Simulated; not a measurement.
For InSe (P6₃/mmc, No. 194; structure not from a measured cell), PBE (plane waves, PAW) gives:

```
Property                             Result
---------------------------  --------------
band gap at the PBEsol cell         0.53 eV
enthalpy of formation        -0.526 eV/atom
```

What does r²SCAN (PAW) give for the same quantities?


- band gap at the PBEsol cell: 0.97 eV (grows by 0.44 eV)
- formation enthalpy: -0.681 eV/atom (moves by -0.155 eV/atom)

For comparison: band gap 1.17 eV (measured, temperature not stated, not corrected to a static lattice; as tabulated in Kim et al. (2020), doi:10.1038/s41597-020-00723-8).

Changes are worked out from the printed values.

Unless a cell is named, each level is at its own relaxed cell.

Levels without +SOC leave out spin–orbit coupling, which shifts energies and cells of such heavy elements.

Levels without +SOC have no spin–orbit coupling; where heavier elements are present it shifts gaps, mostly down, and can invert bands. Density-functional gaps are differences of (generalised) Kohn–Sham levels.

Caveats: the relaxation could not lower the start's symmetry, so the cell can be a saddle point above a distorted one (PBE, r²SCAN). The program's density-functional and Hartree–Fock values are scalar-relativistic unless marked +SOC, with PAW data made under PBE.
